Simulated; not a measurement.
**Pressure series in Cs2SnI6**

The parent structure is Cs₂SnI₆ (space group Fm-3m, No. 225).

```xyz
9
Lattice="0.0000 6.0165 6.0165 6.0165 0.0000 6.0165 6.0165 6.0165 0.0000" Properties=species:S:1:pos:R:3 pbc="T T T"
Cs     3.0083     3.0083     3.0083
Cs     9.0248     9.0248     9.0248
Sn     0.0000     0.0000     0.0000
I      2.9111     6.0165     6.0165
I      9.1220     6.0165     6.0165
I      6.0165     2.9111     6.0165
I      6.0165     9.1220     6.0165
I      6.0165     6.0165     2.9111
I      6.0165     6.0165     9.1220
```

Cell and atoms are relaxed at each pressure.

Calculations: plane-wave PAW DFT at the PBE level (unnamed code 420 eV), spin-orbit coupling left out.

```
pressure (GPa)  volume per atom (Å³/atom)
--------------  -------------------------
0                                  48.398
0.7                                     ?
1.5                                42.402
3                                  39.464
5                                  36.908
7.5                                34.684
10                                 33.050
```

Fit the third-order Birch–Murnaghan form P(V) = (3B₀/2)[(V₀/V)^(7/3) − (V₀/V)^(5/3)]·[1 + (3/4)(B₀′ − 4)((V₀/V)^(2/3) − 1)] (squares taken in P) to the rows shown and predict the withheld row.

Least squares on the printed values gives V₀ = 48.310 Å³/atom, B₀ = 7.49 GPa, B₀′ = 7.0; this predicts 44.922 Å³/atom, and the run gives 44.777 Å³/atom, 0.145 lower.

A case with no gap was solved on a k-mesh chosen for an insulator, which is coarse for it. Load acts through the strain it causes; cell and atoms are relaxed under it. No phonon test of stability was made. No other phases were tried under pressure. The final runs are not spin-polarised.
